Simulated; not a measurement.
Start from TaN in the rock salt structure (space group Fm-3m, No. 225; relaxed with 0.1 eV smearing).

```
TaN
1.0
    0.00000     2.20825     2.20825
    2.20825     0.00000     2.20825
    2.20825     2.20825     0.00000
N Ta
1 1
Direct
  0.00000   0.00000   0.00000
  0.50000   0.50000   0.50000
```

Cartesian axes are those of the cell as printed.

The values are results of PBE, no SOC, earlier PAW set, not measurements.

Base values:

| Quantity | Value |
|---|---|
| Volume per atom | 10.77 Å³ |

Modification: biaxial strain +1.21 %, plane normal [110], relaxed out of plane (Cartesian); in-plane vectors clamped, the third vector and the atoms free.

**Question.** Predict the new energy relative to the base.

**Answer.** The energy grows by 4.7 meV/atom.

**Question.** What happens to the in-plane stress?

**Answer.** The mean in-plane stress (compression positive) is -5.7 GPa.

**Question.** Estimate the effect on the volume per atom.

**Answer.** The volume per atom rises by 0.13 Å³ to 10.90 Å³.

A biaxial case was relaxed in a doubled cell and then solved in the primitive one. Stability against distortions was not tested. All final runs are without spin polarisation. This is not the structure that TaN has at room temperature and ambient pressure.
